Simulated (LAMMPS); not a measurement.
Molecular dynamics of Si (diamond structure), 1728 atoms, at 1010 K and 5 GPa, heated as the crystal.

Method: classical MD, pair style tersoff, file SiCGe.tersoff (SiCGe.tersoff-Si(D)-Ge) (LAMMPS).

Starting crystal:

```
Si
1.0
    5.43100     0.00000     0.00000
    0.00000     5.43100     0.00000
    0.00000     0.00000     5.43100
Si
8
Direct
  0.00000   0.00000   0.50000
  0.25000   0.75000   0.25000
  0.00000   0.50000   0.00000
  0.25000   0.25000   0.75000
  0.50000   0.00000   0.00000
  0.75000   0.75000   0.75000
  0.50000   0.50000   0.50000
  0.75000   0.25000   0.25000
```

Task: What does the simulation give for the state found, the most common Si-Si-Si angle, the first peak of g(r), the coordination number, the volume per atom?

Result: state found: crystal; no diffusion seen in 30 ps; most common Si-Si-Si angle: at the 3° bin centred on 109.5°, after smoothing over three bins (mean of all 109°); first peak of g(r): 2.32 Å, height 5.1; coordination number: 4.00 (counted to 2.94 Å); volume per atom: 19.421 ± 0.002 Å³/atom.

Caution: a run this short can hold a crystal over, or a liquid under, the potential's own melting point, which these runs don't give.
